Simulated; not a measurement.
## CdSe2 (Pa-3, No. 205, 12 atoms in the cell; start mp-1095493)

Level of theory: dielectric-dependent PBEsol hybrid (PAW).

Run with plane-wave cutoff 460 eV, 4×4×4 k mesh, Fermi–Dirac smearing 0.01 eV, exact-exchange fraction 0.081 as found, scalar-relativistic PAW data made under PBE.

Cell (relaxed with PBEsol):

CdSe₂ is taken in the cubic space group Pa-3 (No. 205), Pearson symbol cP12. Conventional cell: a = b = c = 6.605 Å, α = β = γ = 90.00°. Cd on 4a is coordinated by 6 Se at 2.790 Å (octahedral). Se on 8c has 1 Se at 2.378 Å and 3 Cd at 2.790 Å (tetrahedral). (Neighbours: up to the widest gap in distance over summed covalent radii, below 1.35, at either atom; cation-cation and far metal-metal contacts left out.)

* **band gap**: 1.01 eV
* **smallest direct gap on the k points sampled**: 1.21 eV
* **Γ–Γ gap**: 1.59 eV

Note: cell and atoms aren't relaxed at this level (largest force component 0.07 eV/Å, pressure -0.3 GPa).

Spin–orbit coupling is not included.

Computed values are for the static lattice.

A start named mp-… is a Materials Project structure, which need not be a measured phase.

The program is a quantum-chemistry and plane-wave code.
